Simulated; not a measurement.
**LaN (model structure, started from the HgO type, Fm-3m, No. 225, 6 atoms in the cell)**

The numbers are results of LDA (plane waves, PAW), not measurements.

Run with plane-wave cutoff 520 eV, 12×12×4 k mesh (along the axes of the cell as run), Fermi–Dirac smearing 0.01 eV, scalar-relativistic PAW data made under PBE.

Cell (relaxed at this level):

```xyz
6
Lattice="3.6882 0.0000 0.0000 -1.8441 3.1941 0.0000 0.0000 0.0000 9.0349" Properties=species:S:1:pos:R:3 pbc="T T T"
La     0.6147     1.0647     4.5175
La     2.4588     0.0000     7.5291
La    -1.2294     2.1294     1.5058
N      0.6147     1.0647     0.0000
N      2.4588     0.0000     3.0116
N     -1.2294     2.1294     6.0233
```

```yaml
band_gap: none
bulk modulus B0: 136 GPa
```

Note: the bulk modulus is −V dP/dV from two relaxed cells at ±2 % in volume.

Spin–orbit coupling is not included; it can open a gap where bands touch, and shift volumes and moduli.

A model structure was made by putting elements into a prototype or built by hand; here it ended with the formula and space group of a phase in our tables.
